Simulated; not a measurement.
Starting structure for a constructed model of the (111) surface of fcc Ni, ferromagnetic, a pseudomorphic layer of Fe in the host's stacking (bottom of the slab: a bare face, its two planes held).

```
CELL_PARAMETERS angstrom
      2.48857     0.00000     0.00000
     -1.24429     2.15517     0.00000
      0.00000     0.00000    28.50000
ATOMIC_POSITIONS crystal
  Ni 0.33333 0.66667 0.28207
  Ni 0.66667 0.33333 0.35337
  Ni 0.00000 0.00000 0.42466
  Ni 0.33333 0.66667 0.49596
  Ni 0.66667 0.33333 0.56725
  Ni 0.00000 0.00000 0.63855
  Fe 0.33333 0.66667 0.71793
```

Method: PBE (plane waves to 420 eV, PAW).

Model: 7-atom slab, 12.4 Å thick at the start, 17x17x1 mesh, Fermi-Dirac 0.1 eV, dipole correction, 2 atoms held, the rest relaxed; held to the start's symmetry, so lower structures may exist; spin-polarised, no spin-orbit, no U. Held atoms (counted from 1): 1, 2.

Which atoms move most when this structure relaxes, how far, and what energy is gained?

the energy falls by 0.10 eV. The run ends with a moment of 6.5 μB a cell. In PBE it is, or lies within 0.01 eV a 1x1 cell of, the lowest of the 2 structures of its composition computed so far; larger cells were not tried. Moves over a fifth of the largest (Å, atoms counted from 1):

```tsv
atom	Δx	Δy	Δz
Fe7	0.00	0.00	-0.20
```

Path of the relaxation:

| step | E − E_final (eV) | largest force component (eV/Å) |
|---|---|---|
| 1 | 0.104 | 0.821 |
| 2 | 0.017 | 0.452 |
| 3 | 0.001 | 0.097 |
| 4 | 0.000 | 0.031 |
| 5 | 0.000 | 0.000 |
